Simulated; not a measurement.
Na (bcc), {100} plane, cut in the gap of 2.10 Å, slip along <100>. One fault in a tilted periodic cell of 8 layers (16.800 Å high, held); atoms relax along the normal alone, which with the held height raises the peaks somewhat. Slip vector 4.200 Å long. k-points: Γ-centred 10×10×3 mesh; occupations: Fermi-Dirac, 0.10 eV; spin polarisation not allowed. No spin-orbit coupling.

Predict the shape of the fault-energy line (peak, inner minima, steepest slope) from PBE run with an electronic-structure code.


highest fault energy on the line: 174 mJ/m² at 0.50 of the slip
inner minima (faults that can rest on this line): none on the points computed
steepest rise (ideal shear stress of rigid slip, from neighbouring points): 1.4 GPa
pressure of the held cell at the peak: 0.19 GPa
(fraction of slip, γ (mJ/m²)): (0.000, 0); (0.083, 17); (0.167, 59); (0.250, 107); (0.333, 143); (0.417, 166); (0.500, 174); (0.583, 164); (0.667, 140); (0.750, 103); (0.833, 56); (0.917, 15)
